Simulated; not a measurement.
## A computed series for Sn: response to strain

The parent structure is Sn in the diamond structure (space group Fd-3m, No. 227; a = 6.474 Å; relaxed with 0.1 eV smearing). Axes: x, y, z lie along the cube axes.

Strains are applied to the cell and any free atomic positions relax; under biaxial strain the out-of-plane vector relaxes too.

Method: Kohn–Sham DFT with the LDA functional, run with PAW and 420 eV plane waves, scalar-relativistic without spin-orbit coupling.

Candidates:
(a) biaxial strain +2.50 %, plane normal [111], relaxed out of plane
(b) biaxial strain −1.67 %, plane normal [111], relaxed out of plane
(c) biaxial strain +0.42 %, plane normal [111], relaxed out of plane
(d) biaxial strain −0.42 %, plane normal [111], relaxed out of plane
(e) biaxial strain +0.83 %, plane normal [111], relaxed out of plane

Notes on the quantities. in-plane stress: mean in-plane stress (compression positive).

### Question
Order them by in-plane stress, highest first.

### Answer
(b) biaxial strain −1.67 %, plane normal [111], relaxed out of plane (+1.7 GPa), (d) biaxial strain −0.42 %, plane normal [111], relaxed out of plane (+0.4 GPa), (c) biaxial strain +0.42 %, plane normal [111], relaxed out of plane (-0.4 GPa), (e) biaxial strain +0.83 %, plane normal [111], relaxed out of plane (-0.8 GPa), (a) biaxial strain +2.50 %, plane normal [111], relaxed out of plane (-2.1 GPa)

No phonon test of stability was made.
